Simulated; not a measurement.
## Carrier properties of InP (I-4m2)

Here is the system:

```
InP
1.0
    0.00000     2.86656     3.16293
    2.86656     0.00000     3.16293
    2.86656     2.86656     0.00000
In P
1 1
Cartesian
  0.00000   0.00000   0.00000
  1.43328   1.43328   1.58146
```

These are PBE with spin-orbit coupling, rigid bands (plane waves, PAW) values and carry that method's errors. Condition of this run: uniaxial stress along [001] of -5 GPa (compression positive) (the target of the relaxation). Cell: cell and atoms relaxed with PBEsol, then loaded as said.

```json
{
 "band_gap": "0.28 eV",
 "hole conductivity mass (300 K, dilute)": "0.33 (x), 0.33 (y), 0.51 (z) mₑ",
 "effective density of states N_v (300 K)": "1.1e19 cm⁻³",
 "density_of_states_mass_holes": "0.57 mₑ",
 "Seebeck coefficient, p-type 1e19 cm⁻³, 300 K": "294 μV/K",
 "best p-type power factor at 300 K for τ = 10 fs (best axis; densities from 1e16 to 1e21 cm⁻³ tried, whether or not they can be reached)": "12.6 μW/(cm·K²) at 1e20 cm⁻³"
}
```

Rigid bands; masses and Seebeck coefficients take one relaxation time τ for all states and one kind of carrier; polarons and phonon drag are left out. Geometry: cell and atoms relaxed with PBEsol.
